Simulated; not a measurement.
Worked example: self-consistent single point of CaGaN (P4/nmm, 6 atoms in the cell) in the unnamed code.

Level of theory: LDA (PW92) with spin-orbit coupling, PAW files made with PBE (plane waves; the unnamed code).

```
CELL_PARAMETERS angstrom
      3.57006     0.00000     0.00000
      0.00000     3.57006     0.00000
      0.00000     0.00000     7.51493
ATOMIC_POSITIONS crystal
  Ca 0.50000 0.00000 0.64921
  Ca 0.00000 0.50000 0.35079
  Ga 0.00000 0.50000 0.91869
  Ga 0.50000 0.00000 0.08131
  N  0.00000 0.50000 0.67284
  N  0.50000 0.00000 0.32716
```

Reference input (self-consistent single point, DFT, LDA (PW92), plane waves, PAW files made with PBE): basis.ecutwfc = 420 eV; kpoints.mp_grid.grid = 8 8 4; hamiltonian.xc = lda; hamiltonian.pseudopotentials = {kind: paw} (the program's default PAW files); scf.occupations.method = gaussian; scf.occupations.width = 0.136 eV. This run's input differs from it in these lines:

Unnamed-code input:
```diff
@@ -18,3 +18,6 @@
   xc: lda
-  pseudopotentials: { paw: { folder: ./paw }, kind: paw }
+  pseudopotentials: { paw: { folder: ./paw }, kind: paw_fr }
+magnetization:
+  noncollinear: true
+  spin_orbit: true
 scf:
```

Output, abridged:

```
SCF iter   1: F=—  HF=-11713.906525 eV  |F-HF|=—  |Δ(HF+E_count)|=         —  Δρ=4.65e-2  dr2=6.76e0  dr2_m=0.00e0 (ungated)  ethr=3.10e-3  |M|=0.00e0 ∫|m|=0.00e0 μB  |m|>n=0.0e0 m-floor=0.0e0 τ_xc=0.0e0  β_m=0.30  ⟨swp⟩=9.6  Hψ=8377  notcnv=0  defer=4
all-band conjugate gradients solve this SCF's bands
preconditioner: auto → Kerker (q_TF=auto, 2.495 Å⁻¹)
spin=Noncollinear: Kerker preconditioning applied to the charge; magnetization (m_x, m_y, m_z) channels mix plain (no charge-response kernel on spin).
   [... lines left out ...]
SCF iter  10: F=—  HF=-11712.234103 eV  |F-HF|=—  |Δ(HF+E_count)|=   5.21e-8  Δρ=1.10e-5  dr2=2.52e-7  dr2_m=0.00e0 (ungated)  ethr=3.27e-9  |M|=0.00e0 ∫|m|=0.00e0 μB  |m|>n=0.0e0 m-floor=0.0e0 τ_xc=0.0e0  β_m=0.98  ⟨swp⟩=2.1  Hψ=2513  notcnv=0  defer=250
SCF iter  11: F=-11712.234103 eV  HF=-11712.234103 eV  |F-HF|=8.05e-9  |Δ(HF+E_count)|=   3.21e-8  Δρ=3.15e-6  dr2=1.56e-8  dr2_m=0.00e0 (ungated)  ethr=1.79e-10  |M|=0.00e0 ∫|m|=0.00e0 μB  |m|>n=0.0e0 m-floor=0.0e0 τ_xc=0.0e0  ⟨swp⟩=12.7  Hψ=7099  notcnv=0
SCF 1 converged in 11 iterations: F = -11712.234103 eV  dr2 = 1.56e-8
Magnetization: |M| = 0.0000 μB,  M = (+0.0000, +0.0000, +0.0000) μB
Absolute magnetization: 0.0000 μB (∫|m|)
  site 0: m = (+0.0000, +0.0000, +0.0000) μB, |m| = 0.0000 μB  (R = 1.00 Å)
  site 1: m = (+0.0000, +0.0000, +0.0000) μB, |m| = 0.0000 μB  (R = 1.00 Å)
  site 2: m = (+0.0000, +0.0000, +0.0000) μB, |m| = 0.0000 μB  (R = 0.76 Å)
  site 3: m = (+0.0000, +0.0000, +0.0000) μB, |m| = 0.0000 μB  (R = 0.76 Å)
  site 4: m = (+0.0000, +0.0000, +0.0000) μB, |m| = 0.0000 μB  (R = 0.76 Å)
  site 5: m = (+0.0000, +0.0000, +0.0000) μB, |m| = 0.0000 μB  (R = 0.76 Å)
Free energy (F): -11712.234103 eV
Internal energy: -11712.227078 eV  (E = F + TS)
E sigma→0 (E₀):  -11712.230591 eV
Entropy (-TS):   -0.007025 eV (-1.171 meV/atom)
Fermi energy:    8.858169 eV
   [... lines left out ...]
  atom   6  N      0.00000000     0.00000000    -0.02690141
--- Stress (GPa, compression-positive) ---
       -5.206525       0.000000      -0.000000
        0.000000      -5.206525      -0.000000
       -0.000000      -0.000000      -6.251866
  P = ⅓ Tr σ = -5.5550 GPa (-55.550 kbar)
  The stress holds the Pulay correction. Without it, at fixed plane waves, as pw.x and ABINIT print it: P = -5.7207 GPa
```

The run converged in 11 iterations. Against the reference run the pressure moves little (-5.54 to -5.55 GPa) and the largest force hardly changes (0.213 to 0.214 eV/Å).

The starting cell comes from a database of computed structures (which also holds hypothetical and non-ambient phases and stackings), without a prior relaxation at this level. With a pressure of about -6 GPa the cell is away from its equilibrium volume at this level. The unnamed code's pressure includes its estimate of the finite-basis (Pulay) stress. The run gives no gap: the bands overlap by about 2.8 eV on this mesh, far more than the smearing width of 0.136 eV, so the compound is a metal at this level.

Cost on one core of a shared machine: roughly 50 s.
